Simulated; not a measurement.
Take Ga$_{2}$O$_{3}$ (space group C2/m, No. 12) as the base.

```yaml
crystal:
  lattice:
    - [6.22799, -1.54164, 0.00000]
    - [6.22799, 1.54164, 0.00000]
    - [-1.39171, 0.00000, 5.71014]
  atoms:
    - { symbol: Ga, position: [0.08990, 0.08990, 0.79472] }
    - { symbol: Ga, position: [0.91010, 0.91010, 0.20528] }
    - { symbol: Ga, position: [0.65849, 0.65849, 0.31418] }
    - { symbol: Ga, position: [0.34151, 0.34151, 0.68582] }
    - { symbol: O, position: [0.16348, 0.16348, 0.10915] }
    - { symbol: O, position: [0.83652, 0.83652, 0.89085] }
    - { symbol: O, position: [0.17370, 0.17370, 0.56434] }
    - { symbol: O, position: [0.82630, 0.82630, 0.43566] }
    - { symbol: O, position: [0.49601, 0.49601, 0.25670] }
    - { symbol: O, position: [0.50399, 0.50399, 0.74330] }
```

Cartesian axes are those of the cell as printed.

All numbers come from PBE, spin-orbit coupling left out, earlier PAW set.

For the base:

```
Property     Value
--------  --------
Pressure  0.01 GPa
```

It is then changed as follows: a pure shear with ε_xy = ε_yx = -0.0099; the atoms relax in the strained cell.

Question: Estimate the effect on the energy relative to the base.

Answer: The energy grows by 1.2 meV/atom.

Question: What happens to the largest internal atomic displacement?

Answer: The largest internal atomic displacement amounts to 0.016 Å.

Question: Estimate the effect on the pressure.

Answer: The pressure (mean of the normal stresses, compression positive) remains 0.01 GPa.

No phonon test of stability was made.
